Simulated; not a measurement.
Start of a relaxation of Sr(Ti,Sn)O3 alloy cell SnSr2TiO6 (perovskite start), prepared with a machine-learned potential:

```yaml
crystal:
  lattice:
    - [4.01334, 4.02141, 0.00300]
    - [-4.02183, 4.02994, -0.00341]
    - [0.00649, -0.00040, 8.04115]
  atoms:
    - { symbol: Sr, position: [0.99402, 0.00668, 0.98563] }
    - { symbol: Sr, position: [0.00414, 0.99622, 0.51063] }
    - { symbol: Sr, position: [0.50047, 0.50524, 0.98929] }
    - { symbol: Sr, position: [0.49851, 0.50295, 0.51032] }
    - { symbol: Sn, position: [0.49936, 0.99742, 0.24883] }
    - { symbol: Ti, position: [0.50031, 0.01524, 0.74813] }
    - { symbol: Sn, position: [0.99964, 0.49681, 0.24878] }
    - { symbol: Ti, position: [0.00172, 0.51464, 0.74963] }
    - { symbol: O, position: [0.52500, 0.00682, 0.99018] }
    - { symbol: O, position: [0.47343, 0.97327, 0.50741] }
    - { symbol: O, position: [0.97587, 0.47106, 0.99018] }
    - { symbol: O, position: [0.02441, 0.51116, 0.50750] }
    - { symbol: O, position: [0.18936, 0.80626, 0.22709] }
    - { symbol: O, position: [0.25179, 0.73286, 0.76793] }
    - { symbol: O, position: [0.80880, 0.18743, 0.26855] }
    - { symbol: O, position: [0.73918, 0.24527, 0.72991] }
    - { symbol: O, position: [0.31215, 0.30877, 0.24682] }
    - { symbol: O, position: [0.24507, 0.23317, 0.75187] }
    - { symbol: O, position: [0.68914, 0.68609, 0.25299] }
    - { symbol: O, position: [0.75803, 0.74582, 0.74608] }
```

Calculation: PBE (plane waves to 420 eV, PAW). Spin–orbit coupling is left out; the runs are not spin-polarised. Its k-point mesh 4×4×3, Fermi–Dirac width 0.01 eV.

Held fixed: nothing of the cell; free forces relaxed under 0.03 eV/Å.

Problem. What does it relax into, and how much energy is released?

Solution. The energy falls by 0.022 eV, and the end has space group P1.

```yaml
crystal:
  lattice:
    - [4.02545, 4.01537, 0.00466]
    - [-4.03128, 4.02122, -0.01107]
    - [0.01583, -0.00638, 8.04646]
  atoms:
    - { symbol: Sr, position: [0.99509, 0.01188, 0.98537] }
    - { symbol: Sr, position: [0.00623, 0.99688, 0.51320] }
    - { symbol: Sr, position: [0.49989, 0.50992, 0.98979] }
    - { symbol: Sr, position: [0.49884, 0.50285, 0.51107] }
    - { symbol: Sn, position: [0.49999, 0.99702, 0.24924] }
    - { symbol: Ti, position: [0.50010, 0.01949, 0.74830] }
    - { symbol: Sn, position: [0.99951, 0.49687, 0.24886] }
    - { symbol: Ti, position: [0.00071, 0.51915, 0.75021] }
    - { symbol: O, position: [0.53421, 0.00797, 0.98974] }
    - { symbol: O, position: [0.46399, 0.96887, 0.50757] }
    - { symbol: O, position: [0.96513, 0.46686, 0.98988] }
    - { symbol: O, position: [0.03218, 0.51360, 0.50764] }
    - { symbol: O, position: [0.19627, 0.79926, 0.21886] }
    - { symbol: O, position: [0.25110, 0.73047, 0.77328] }
    - { symbol: O, position: [0.80476, 0.19099, 0.27566] }
    - { symbol: O, position: [0.73795, 0.24401, 0.72366] }
    - { symbol: O, position: [0.30642, 0.30241, 0.24198] }
    - { symbol: O, position: [0.24503, 0.23008, 0.75447] }
    - { symbol: O, position: [0.69333, 0.68965, 0.25559] }
    - { symbol: O, position: [0.75969, 0.74495, 0.74338] }
```
